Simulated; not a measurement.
Adsorption energy and surface dipole of N on the 1x1 (111) surface of fcc Au (the real clean face reconstructs), one in a 1x1 cell, started at the site 'bridge Au-Au (span 2.9 Å)', worked from the runs' numbers; total energies count from the potentials' own zero.

The numbers are results of PBE (plane waves to 420 eV, PAW), not measurements.

Slab: 5 atoms, 7.2 Å thick at the start under the adsorbate (thin: gaps and levels are the slab's own); k 12x12x1, smearing 0.1 eV, dipole-corrected; 2 atoms held, the rest relaxed; symmetry of the start imposed; spin-polarised, no spin-orbit, no U, no dispersion correction. The starting moment vanished. At the end it is bonded to 3 Au. In PBE it is, or lies within 0.03 eV of, the lowest of the starts that converged.

```json
[
 {"quantity": "slab with the adsorbate", "value": "-52976.937 eV"},
 {"quantity": "clean slab, same cell and mesh", "value": "-52596.616 eV"},
 {"quantity": "reference, ½ N2(g)", "value": "-384.013 eV"},
 {"quantity": "area of the cell", "value": "7.48 Å²"},
 {"quantity": "change of the step from the bottom to the top vacuum level", "value": "1.196 eV"}
]
```

Question: What is the adsorption energy against this reference?

Answer: E(slab + adsorbate) − E(slab) − E(reference) = 3.69 eV, so in this state the adsorbate is less stable than in the reference, at a coverage of 13.36 a nm².

Question: What dipole does adsorption add to the slab along the outward normal (Helmholtz relation, ε₀ = 0.005526 e/(V·Å))?

Answer: p = −ε₀·A·ΔV = -0.049 e·Å = -0.24 D; its negative end points to the vacuum, which raises the vacuum level.
